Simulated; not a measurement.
# Al2Pt, response to strain

The reference is Al$_{2}$Pt (space group Fm-3m, No. 225; a = 5.947 Å; relaxed with 0.1 eV smearing). Axes: x, y, z lie along the cube axes.

Strains are applied to the cell and any free atomic positions relax; under biaxial strain the out-of-plane vector relaxes too.

Computed with plane-wave PAW DFT at the PBE level (unnamed code 420 eV), spin-orbit coupling left out.

Notes on the quantities. energy relative to the base: free energy F.

| biaxial strain, plane normal [111], relaxed out of plane (%) | energy relative to the base (meV/atom) |
|---|---|
| -2.5 | 12.7 |
| -2.08 | 8.8 |
| -1.67 | 5.7 |
| -1.25 | 3.2 |
| -0.83 | ? |
| -0.42 | 0.4 |
| 0 | 0.0 |

### Question
Fit ΔE = Aε² + Bε³ (ε in %) to the rows shown and predict the withheld row.

### Answer
Least squares on the printed values gives A = 2.07 and B = 0.014 meV/atom (largest residual 0.0 meV/atom); this predicts 1.4 meV/atom, and the run gives 1.4 meV/atom, in agreement.

Whether these cells are dynamically stable was not tested. All final runs are without spin polarisation.
